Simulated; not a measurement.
Take MgS in the rock salt structure (space group Fm-3m, No. 225; a = 5.2297 Å) as the base. Axes: x, y, z lie along the cube axes.

Computed with an electronic-structure code, PBE, PAW, cutoff 420 eV, no SOC.

Base values:

```
Quantity                            Result
---------------------  -------------------
Band gap                           2.76 eV
Valence-band top at Γ  0.00, 0.00, 0.00 eV
```

The change: tensile biaxial strain of 0.42 % in the plane normal to [111], as in epitaxy on a mismatched substrate; the out-of-plane cell vector and the atoms relax.

Predict the new in-plane stress, band gap, valence-band top at Γ and out-of-plane strain.

The mean in-plane stress (compression positive) is -0.7 GPa; the band gap drops by 0.05 eV (2.76 eV → 2.71 eV); the valence-band top at Γ (three highest levels, from the VBM) goes from 0.00, 0.00, 0.00 eV to 0.00, -0.06, -0.06 eV; the out-of-plane strain is -0.21 %.

Stability against distortions was not tested.
